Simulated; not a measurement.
Cells marked so need not be the phases stable at ambient conditions, and some may be hypothetical.

 Where the default PAW files enter, the runs use the earlier of the program's two default sets.

No gap correction and no spin-orbit coupling; mid-gap values are interpolated between computed energies.

A. (NH4)2NaInF6 (Fm-3m, not sure to be the ambient phase, 18 atoms a cell, 9.0 Å³ an atom, -3 GPa at this level), along the normal of (111)
B. Ba₂ZnWO₆ (Fm-3m, not sure to be the ambient phase, 10 atoms a cell, 14.1 Å³ an atom, -8 GPa at this level), along the normal of (110)
C. LiScF$_{4}$ (I4_1/a, not sure to be the ambient phase, 12 atoms a cell, 10.8 Å³ an atom, -5 GPa at this level), along the normal of (110)

**Question.** Rank these by mid-gap decay constant of the slowest evanescent state (lowest first), as r2SCAN gives it.

**Answer.** B (0.34 1/Å), A (0.49 1/Å), C (0.65 1/Å)
